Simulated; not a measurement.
# Short convergence ladders for ScPt3 (P4mm, 4 atoms in the cell)

```xyz
4
Lattice="3.9643 0.0000 0.0000 0.0000 3.9643 0.0000 0.0000 0.0000 3.9643" Properties=species:S:1:pos:R:3 pbc="T T T"
Sc     0.0000     0.0000     0.0500
Pt     1.9822     1.9822     0.0000
Pt     0.0000     1.9822     1.9822
Pt     1.9822     0.0000     1.9822
```

Base method: PBEsol, default PAW files made with PBE (plane waves).

Base settings: basis.ecutwfc = 420 eV; kpoints.mp_grid.grid = 8 8 8; hamiltonian.xc = pbesol; hamiltonian.pseudopotentials = {kind: paw} (the program's default PAW files); scf.occupations.method = fermi_dirac; scf.occupations.width = 0.1 eV.

The count of work is k-points × plane waves × bands × iterations; it is no time. Core times come from one kind of shared machine, to one figure; runs under 30 s give none.

**The k-point mesh at a smearing width of 0.05 eV**

In this ladder: scf.occupations.width = 0.05 eV.

The second cell is the first with its lattice scaled by 0.98.

Only quantities that move along the ladder and can be compared are tabulated.

| kpoints.mp_grid.grid | free energy less the last step's (meV/atom) | energy of the compressed cell less the first (meV/atom) | pressure (GPa) | largest difference of a force vector from the last step's (eV/Å) | count of work / last |
|---|---|---|---|---|---|
| 3 3 3 | -32.50 | 23.04 | -3.16 | 0.024 | 0.0096 |
| 4 4 4 | -1.29 | 28.58 | -2.17 | 0.021 | 0.025 |
| 5 5 5 | -2.42 | 32.87 | -1.48 | 0.012 | 0.025 |
| 6 6 6 | -4.21 | 29.61 | -2.05 | 0.004 | 0.064 |
| 8 8 8 | 4.11 | 29.81 | -1.95 | 0.004 | 0.12 |
| 9 9 9 | -0.10 | 30.64 | -1.87 | 0.003 | 0.10 |
| 11 11 11 | -0.46 | 29.12 | -2.09 | 0.001 | 0.20 |
| 16 16 16 | 0.08 | 29.69 | -2.01 | 0.000 | 0.56 |
| 20 20 20 | 0.00 | 29.74 | -2.01 | 0.000 | 1.0 |

Coarsest kpoints.mp_grid.grid that holds the free energy within 5 meV/atom of the last step, with all finer ones: 4 4 4, at 0.025 of the last step's count of work; the step before is off by 32 meV/atom.

Coarsest kpoints.mp_grid.grid that holds the pressure within 0.1 GPa of the last step, with all finer ones: 11 11 11, at 0.20 of the last step's count of work; the step before is off by 0.13 GPa.

Coarsest kpoints.mp_grid.grid that holds the energy of the compressed cell less the first within 2 meV/atom of the last step, with all finer ones: 6 6 6, at 0.064 of the last step's count of work; the step before is off by 3.1 meV/atom.

The energy difference between the two cells stays within 1 meV/atom of the last step's from 6 6 6 on, the total only from 9 9 9 on: much of the error is common to both cells and cancels.

**The width of Gaussian smearing**

In this ladder: kpoints.mp_grid.grid = 13 13 13; scf.occupations.method = gaussian.

Narrow widths need finer meshes than wide ones, so the last steps can hold mesh noise.

Only quantities that move along the ladder and can be compared are tabulated; pressure and forces are left out, as mesh noise rules them at narrow widths.

| scf.occupations.width | free energy less the last step's (meV/atom) | energy extrapolated to zero width less the last step's (meV/atom) |
|---|---|---|
| 1 eV | -126.61 | -15.59 |
| 0.5 eV | -38.69 | -5.38 |
| 0.3 eV | -15.35 | -1.53 |
| 0.2 eV | -7.05 | -0.62 |
| 0.1 eV | -1.55 | -0.11 |
| 0.05 eV | 0.00 | 0.00 |

Widest scf.occupations.width that holds the free energy within 5 meV/atom of the last step, with all finer ones: 0.1 eV; the step before is off by 7.0 meV/atom.

Widest scf.occupations.width that holds the energy extrapolated to zero width within 0.5 meV/atom of the last step, with all finer ones: 0.1 eV; the step before is off by 0.62 meV/atom.

The extrapolation to zero width removes most of the smearing's effect on the energy.

**The mesh under tetrahedron occupations**

In this ladder: scf.occupations.method = tetrahedron; scf.occupations.width = default.

Only quantities that move along the ladder and can be compared are tabulated.

```tsv
kpoints.mp_grid.grid	free energy less the last step's (meV/atom)	pressure (GPa)	largest difference of a force vector from the last step's (eV/Å)	count of work / last	core time / last (rough)
4 4 4	-1.82	-2.20	0.006	0.034	–
5 5 5	-5.31	-1.68	0.011	0.034	–
7 7 7	-2.40	-2.27	0.004	0.073	–
8 8 8	1.08	-2.12	0.002	0.14	–
10 10 10	-2.00	-2.11	0.002	0.23	–
13 13 13	-0.21	-2.03	0.001	0.36	0.3
16 16 16	0.16	-2.10	0.001	0.74	0.7
19 19 19	0.00	-2.11	0.000	1.0	1
```

Coarsest kpoints.mp_grid.grid that holds the free energy within 0.5 meV/atom of the last step, with all finer ones: 13 13 13, at 0.36 of the last step's count of work and about 0.3 of the last step's time; the step before is off by 2.0 meV/atom.

Coarsest kpoints.mp_grid.grid that holds the pressure within 0.1 GPa of the last step, with all finer ones: 8 8 8, at 0.14 of the last step's count of work; the step before is off by 0.16 GPa.

Coarsest kpoints.mp_grid.grid that holds the forces within 0.01 eV/Å of the last step, with all finer ones: 7 7 7, at 0.073 of the last step's count of work; the step before is off by 0.011 eV/Å.

On the base run: the starting cell comes from a database of computed structures (which also holds hypothetical and non-ambient phases and stackings), without a prior relaxation at this level. Its lattice was rescaled by up to half a per cent. One atom was moved a little off its site on purpose. Spin polarisation is off. The program's pressure includes its estimate of the finite-basis (Pulay) stress.

Left out of this page: 2 runs of the series outside the window shown, repeating another row's setting, or not comparable.

Keys are those of the program.
